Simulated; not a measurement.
An input for a four-layer Cu(111) slab alone, frozen as in its stack with hBN, so that it is compressed in plane against bulk copper:

Input:
```yaml
crystal:
  lattice:
    - [2.508819013, 0.0, 0.0]
    - [-1.254409507, 2.172700999, 0.0]
    - [0.0, 0.0, 27.283]
  atoms:
    - { symbol: Cu, position: [0.333333333, 0.666666667, 0.455777563] }
    - { symbol: Cu, position: [0.0, 0.0, 0.533767125] }
    - { symbol: Cu, position: [0.666666667, 0.333333333, 0.611270385] }
    - { symbol: Cu, position: [0.333333333, 0.666666667, 0.689266875] }
  symmetry: { detect: true }
basis:
  ecutwfc: 420
  ecutrho_ratio: 4
  xc_grid: 2
kpoints:
  mp_grid: { grid: [21, 21, 1] }
hamiltonian:
  xc: pbe
  dispersion: none
  pseudopotentials: { kind: paw }
scf:
  n_extra_bands: 18
  occupations: { method: fermi_dirac, width: 0.05 }
output:
  forces: true
  eigenvalues: true
efield:
  axis: 3
  dipole_correction: true
```

All values below come from PBE (plane waves to 420 eV, PAW). Spin–orbit coupling is left out. Its k-point mesh 21×21×1, Fermi–Dirac width 0.05 eV. A dipole correction is on.

Question: Write the closing report of this run, without the band table and long remarks, to eight decimals at most.

Answer: 
```
SCF converged after 9 iterations
Free energy (F): -26499.767677 eV
Harris-Foulkes:  -26499.767677 eV  (|F-HF|=1.75e-8)
Internal energy: -26499.758412 eV  (E = F + TS)
E sigma→0 (E₀):  -26499.763044 eV
Entropy (-TS):   -0.009265 eV (-2.316 meV/atom)
Fermi energy:    2.036665 eV
Dipole field:    D = 0.000001 V/Å  (p = 0.000001 e·Å, saw-weighted, corrected)
Work function:   Φ+ = 4.8924 eV   Φ− = 4.8924 eV
Levels:          The Fermi level and band energies are counted from a zero that moves with the ramp; work functions are not
--- Per-component energies (eV) ---
  E_band       = -2552.113786
  E_kinetic    = 1199.559816
  E_local      = -227616.793759  (includes V_loc(G=0)·N_el)
  E_nonlocal   = 1561.974453
  E_hartree    = 112287.691025
  E_xc         = -356.761677
  E_vxc        = -460.226130  (∫ρ·V_xc dr)
  E_paw        = -6654.047986  (= ΣΔE_a)
  E_vpaw       = -1812.068091  (= ΣTr[D̂ρ^β])
  E_aug_tail   = 0.001052  (compensation charges beyond the density's cutoff)
  E_efield     = 0.000000  (sawtooth field / dipole correction)
  E_vefield    = 0.000000  (∫n·V_field dr)
  E_ewald      = 93078.618664
  E_smearing   = -0.009265  (= −TS)
  E_closure    = 0.000000  (closes the sum)
  Σ components = -26499.767677   (vs F -26499.767677, Δ=0.00e0)
--- Forces (eV/Å), atoms counted from 1 ---
  atom   1  Cu    0.00000000     0.00000000    -0.00095764
  atom   2  Cu     0.00000000    0.00000000     0.00051945
  atom   3  Cu     0.00000000     0.00000000     0.00010834
  atom   4  Cu    0.00000000    0.00000000     0.00033650
  max |Σ_I F_I| component: 6.64e-6 eV/Å
```

Cost: very roughly 28 core-seconds.
